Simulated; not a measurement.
**A computed series for MgSe: response to strain**

The parent structure is MgSe in the rock salt structure (space group Fm-3m, No. 225; a = 5.508 Å). Axes: x, y, z lie along the cube axes.

Strains are applied to the cell and any free atomic positions relax; under biaxial strain the out-of-plane vector relaxes too.

Level of theory: PBE (plane waves to 420 eV, PAW, no SOC).

Candidates:
(a) biaxial strain −0.42 %, plane normal [111], relaxed out of plane
(b) biaxial strain −1.67 %, plane normal [111], relaxed out of plane
(c) biaxial strain −2.50 %, plane normal [111], relaxed out of plane

Problem. Order them by out-of-plane strain, highest first.

Solution. (c) biaxial strain −2.50 %, plane normal [111], relaxed out of plane (+1.40 %), (b) biaxial strain −1.67 %, plane normal [111], relaxed out of plane (+0.94 %), (a) biaxial strain −0.42 %, plane normal [111], relaxed out of plane (+0.24 %)

Stability against distortions was not tested.

The program is a quantum-chemistry and plane-wave code.
